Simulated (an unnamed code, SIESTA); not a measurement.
A SIESTA input for a self-consistent single point of Tc₃Sn (P-6m2, 4 atoms in the cell) (DFT, GGA PBEsol with spin-orbit coupling, numerical atomic orbitals DZP, PseudoDojo PBEsol fully relativistic norm-conserving potentials (rewritten from UPF to PSML)):

```
# files in the folder: Tc.psml Sn.psml (PseudoDojo PBEsol fully relativistic)
SystemName  Tc3Sn
SystemLabel siesta

NumberOfAtoms                4
NumberOfSpecies              2
%block ChemicalSpeciesLabel
  1 43 Tc
  2 50 Sn
%endblock ChemicalSpeciesLabel
LatticeConstant              1.0 Ang
%block LatticeVectors
     2.882464000    0.000000000    0.000000000
    -1.441232000    2.496287000    0.000000000
     0.000000000    0.000000000    8.459918000
%endblock LatticeVectors
AtomicCoordinatesFormat      Bohr
%block AtomicCoordinatesAndAtomicSpecies
     0.000000000    0.000000000    7.993464028  1
    -0.000002724    3.144867411    4.185058027  1
    -0.000002724    3.144867411   11.801870030  1
     0.000000000    0.000000000    0.000000000  2
%endblock AtomicCoordinatesAndAtomicSpecies

XC.functional                GGA
XC.authors                   PBEsol
PAO.BasisSize                DZP
PAO.EnergyShift              0.01 Ry
MeshCutoff                   350 Ry
%block kgrid.MonkhorstPack
   12   0   0  0.0
    0  12   0  0.0
    0   0   4  0.0
%endblock kgrid.MonkhorstPack
OccupationFunction           FD
ElectronicTemperature        0.05 eV
Spin                         spin-orbit
%block DM.InitSpin
  1 0.00 0.00 0.00
  2 0.00 0.00 0.00
  3 0.00 0.00 0.00
  4 0.00 0.00 0.00
%endblock DM.InitSpin

MaxSCFIterations             150
SCF.Mixer.Method             Pulay
SCF.Mixer.Weight             0.25
SCF.Mixer.History            6
SCF.DM.Tolerance             1.0E-04
Diag.ParallelOverK           true
WriteForces                  true
```

### Question
Write the same calculation as an input for the unnamed code.

### Answer
One input that does it (others would too):

Unnamed-code input:
```yaml
crystal:
  lattice:
    - [2.88246400, 0.00000000, 0.00000000]
    - [-1.44123200, 2.49628700, 0.00000000]
    - [0.00000000, 0.00000000, 8.45991800]
  atoms:
    - { symbol: Tc, position_ang: [0.00000000, 0.00000000, 4.22995900] }
    - { symbol: Tc, position_ang: [-0.00000144, 1.66419217, 2.21463733] }
    - { symbol: Tc, position_ang: [-0.00000144, 1.66419217, 6.24528067] }
    - { symbol: Sn, position_ang: [0.00000000, 0.00000000, 0.00000000] }
kpoints:
  mp_grid: { grid: [12, 12, 4] }
hamiltonian:
  xc: pbesol
  pseudopotentials: { paw: { folder: ./paw }, kind: paw_fr }
magnetization:
  noncollinear: true
  spin_orbit: true
scf:
  occupations: { method: fermi_dirac, width: 0.05 eV }
output:
  forces: true
  eigenvalues: true
  stress: true
```

Basis settings and potentials, where a program has them, do not carry over. This input uses DFT, PBEsol with spin-orbit coupling, plane waves, PAW files.

The starting cell comes from a database of computed structures (which also holds hypothetical and non-ambient phases and stackings), without a prior relaxation at this level. Its lattice was rescaled by a random factor within 2.5 % of one.
